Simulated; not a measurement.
**(Si,Ge): Ge$_{7}$Si**

A 64-atom cell of (Si,Ge) started in the hexagonal diamond (lonsdaleite) structure, site fractions Si 0.125, Ge 0.875, short-range order 0.00 among the nearest mixed sites of the first mixed sublattice (0 is random, a negative value favours unlike neighbours), space group P1 at the end.

All values below come from PBE (plane waves to 420 eV, PAW). Spin–orbit coupling is left out; PBE gaps are too small against experiment. Its k-point mesh 3×3×2, Fermi–Dirac width 0.01 eV.

```
Quantity                                                                                         Result
---------------------------------------------------------  --------------------------------------------
volume per atom                                                                                23.36 Å³
Ge–Ge bonds (within 1.22 times the sum of covalent radii)  2.489 Å on average, from 2.476 to 2.511 (98)
Ge–Si bonds (within 1.22 times the sum of covalent radii)  2.438 Å on average, from 2.424 to 2.456 (28)
Si–Si bonds (within 1.22 times the sum of covalent radii)   2.393 Å on average, from 2.379 to 2.407 (2)
PBE gap over the mesh and listed points off it                                                  0.07 eV
```

```xyz
64
Lattice="2.0149 -10.4679 -6.6472 -2.0159 10.4677 -6.6473 10.0735 3.4886 6.6480" Properties=species:S:1:pos:R:3 pbc="T T T"
Ge     2.0221    -1.1493    -6.2467
Si    -0.0159     2.3448    -6.2059
Ge     1.9712    -8.1093    -6.2782
Ge     6.0572    -1.1787     0.4208
Ge     4.0153     2.3171    -6.2349
Ge     4.0237     2.3216     0.4163
Ge     1.9971     5.8113    -6.2045
Ge     3.9811    -4.6630    -6.2716
Ge     0.0080     9.3088    -6.2244
Ge    10.1179    -1.1902     0.4477
Ge     8.0711     2.3281     0.4254
Ge     6.0818     5.7904    -6.2469
Ge     6.0420     5.8227     0.4241
Si     6.0482    -1.1695    -6.2489
Ge     8.0591     9.2952     0.4939
Ge     8.0625     2.3561    -6.2482
Ge     4.0364    -2.3312    -0.4319
Ge     1.9931     1.1738    -0.4224
Ge     1.9557     1.1981    -7.0488
Ge     6.0292     8.1666    -0.3986
Ge     6.0508     1.1565    -0.4228
Ge     6.0411     1.1288    -7.0498
Ge     4.0217     4.6543    -0.4166
Ge     4.0274     4.6540    -7.0568
Ge     4.0606    -2.3022    -7.0999
Ge    -0.0182     4.6213    -7.0441
Ge     8.0666    11.6133    -0.4063
Ge     8.0920     4.6763    -0.3932
Si    10.0783    -5.8165    -0.4228
Ge     8.0876    -2.3323    -0.4180
Si     1.9973    -5.8137    -7.1161
Ge    10.0864     1.1417    -0.4131
Ge     4.0465    -2.3193    -2.9299
Ge     1.9941     1.1791    -2.9161
Ge     1.9904     1.1684    -9.5526
Ge     6.0791     8.1588    -2.9091
Ge     6.0531     1.1586    -2.9240
Ge     4.0226    11.6134    -2.8981
Ge     4.0050     4.6686    -2.9089
Ge     6.0206    -5.8023    -2.9092
Si     2.0247     8.1442    -2.9011
Ge    -0.0458     4.6630    -9.5473
Ge    10.0901     1.1039     3.7344
Ge     8.0683     4.6440    -2.8941
Ge     8.0675     4.6508     3.7783
Ge     8.1072    -2.3054    -2.9187
Si    -0.0380     4.6813    -2.8759
Ge    10.0992     1.1049    -2.9120
Ge     2.0133    -1.1608    -3.7517
Ge    -0.0165     2.3918    -3.7499
Ge    -0.0190     2.3421   -10.4226
Ge     4.0114     9.2730    -3.7310
Ge     4.0257     2.3323    -3.7441
Ge     6.0390    -8.1422    -3.7331
Ge     1.9535     5.8441    -3.6963
Ge     3.9918    -4.6518    -3.7660
Ge     2.0538    -1.1848   -10.3669
Si    10.0786    -1.1775     2.9014
Ge     8.0730     2.3090     2.9238
Ge     6.0482     5.8132    -3.7424
Ge     8.0622    -4.6524    -3.7280
Ge     6.0702    -1.1669    -3.8002
Si    10.1158    -1.1901    -3.7061
Ge     8.0874     2.3137    -3.7469
```
